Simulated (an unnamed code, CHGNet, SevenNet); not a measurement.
## Lattice parameter c of corundum In2O3 (high-pressure phase) at several levels of theory

No measured value is used here.

```csv
level (code),value (Å)
CHGNet-r²SCAN,14.611
SevenNet-0,14.783
LDA (unnamed code),…
PBEsol (unnamed code),…
r²SCAN (unnamed code),14.564
r²SCAN+rVV10 (unnamed code),14.490
```

Task: Some entries are withheld; supply them.

Result: 
- LDA (unnamed code), value (Å): 14.370
- PBEsol (unnamed code), value (Å): 14.534

Cutoffs differ between the levels. The unnamed code's density-functional and Hartree–Fock values are scalar-relativistic unless marked +SOC, with PAW data made under PBE.

Machine-learned potentials (CHGNet-r²SCAN, SevenNet-0) are trained on DFT data: a solid inside that data is no test of them.
